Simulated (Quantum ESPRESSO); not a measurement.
## Refining one setting for MnAs (P1, 4 atoms in the cell)

```yaml
crystal:
  lattice:
    - [3.74748, 0.00000, 0.00000]
    - [-1.87374, 3.24541, 0.00000]
    - [0.00000, 0.00000, 5.71623]
  atoms:
    - { symbol: Mn, position: [0.01020, 0.01368, 0.99287], spin: 4.0 }
    - { symbol: Mn, position: [0.01515, 0.00194, 0.51924], spin: 4.0 }
    - { symbol: As, position: [0.64438, 0.31960, 0.74445] }
    - { symbol: As, position: [0.33028, 0.66478, 0.24344] }
```
(The spins are starting values, not results.)

Method: LDA (PZ), GBRV 1.5 ultrasoft (LDA) pseudopotentials (plane waves; Quantum ESPRESSO).

The starting cell comes from a database of computed structures (which also holds hypothetical and non-ambient phases and stackings), without a prior relaxation at this level. Its atoms were displaced at random from the sites of space group no. 194. The magnetic order is the one reached from the typed start; others were not searched systematically. In the base run, with a pressure of about -13 GPa the cell is away from its equilibrium volume at this level. Without a gap this mesh is coarse (it stands for a supercell whose shortest vector is 17 Å).

Held fixed: occupations = smearing; smearing = fd; degauss = 0.0073499 Ry; nspin = 2; potentials = {Mn: mn_lda_v1.5.uspp.F.UPF, As: as_lda_v1.uspp.F.UPF}; K_POINTS = automatic 5 5 3 0 0 0; conv_thr = 1e-11 Ry; mixing_beta = 0.3. Moved along with it: ecutrho.

ΔF is the free energy per atom less that of the last row (100 Ry).

```json
[
 {"ecutwfc": "20 Ry", "ΔF (meV/atom)": "7642.4", "pressure (GPa)": "-335.32", "largest force (eV/Å)": "0.726", "size of the net moment (μB/atom)": "1.53", "plane waves": "727", "iterations": "22"},
 {"ecutwfc": "25 Ry", "ΔF (meV/atom)": "1284.8", "pressure (GPa)": "-88.17", "largest force (eV/Å)": "0.959", "size of the net moment (μB/atom)": "1.53", "plane waves": "1007", "iterations": "20"},
 {"ecutwfc": "30 Ry", "ΔF (meV/atom)": "158.7", "pressure (GPa)": "-26.31", "largest force (eV/Å)": "1.002", "size of the net moment (μB/atom)": "1.53", "plane waves": "1309", "iterations": "23"},
 {"ecutwfc": "35 Ry", "ΔF (meV/atom)": "18.6", "pressure (GPa)": "-14.45", "largest force (eV/Å)": "0.974", "size of the net moment (μB/atom)": "1.53", "plane waves": "1677", "iterations": "23"},
 {"ecutwfc": "40 Ry", "ΔF (meV/atom)": "11.0", "pressure (GPa)": "-13.28", "largest force (eV/Å)": "0.973", "size of the net moment (μB/atom)": "1.53", "plane waves": "2019", "iterations": "24"},
 {"ecutwfc": "45 Ry", "ΔF (meV/atom)": "9.3", "pressure (GPa)": "-13.39", "largest force (eV/Å)": "0.973", "size of the net moment (μB/atom)": "1.53", "plane waves": "2411", "iterations": "25"},
 {"ecutwfc": "50 Ry", "ΔF (meV/atom)": "7.0", "pressure (GPa)": "-13.36", "largest force (eV/Å)": "0.973", "size of the net moment (μB/atom)": "1.53", "plane waves": "2809", "iterations": "25"},
 {"ecutwfc": "57 Ry", "ΔF (meV/atom)": "5.8", "pressure (GPa)": "-13.29", "largest force (eV/Å)": "0.972", "size of the net moment (μB/atom)": "1.53", "plane waves": "3451", "iterations": "24"},
 {"ecutwfc": "65 Ry", "ΔF (meV/atom)": "4.6", "pressure (GPa)": "-13.36", "largest force (eV/Å)": "0.972", "size of the net moment (μB/atom)": "1.53", "plane waves": "4161", "iterations": "27"},
 {"ecutwfc": "75 Ry", "ΔF (meV/atom)": "2.4", "pressure (GPa)": "-13.34", "largest force (eV/Å)": "0.972", "size of the net moment (μB/atom)": "1.53", "plane waves": "5178", "iterations": "25"},
 {"ecutwfc": "88 Ry", "ΔF (meV/atom)": "1.39", "pressure (GPa)": "-13.31", "largest force (eV/Å)": "0.972", "size of the net moment (μB/atom)": "1.53", "plane waves": "6567", "iterations": "26"},
 {"ecutwfc": "100 Ry", "ΔF (meV/atom)": "0.00", "pressure (GPa)": "-13.36", "largest force (eV/Å)": "0.972", "size of the net moment (μB/atom)": "1.53", "plane waves": "7939", "iterations": "25"}
]
```

Pressure within 0.2 GPa of the last row: from ecutwfc = 40 Ry on; the one before it is off by 1.1 GPa. The value it settles on is -13.4 GPa at this level of theory and with the other settings as held.

Largest force within 0.02 eV/Å of the last row: from ecutwfc = 35 Ry on; the one before it is off by 0.030 eV/Å. The value it settles on is 0.972 eV/Å at this level of theory and with the other settings as held.
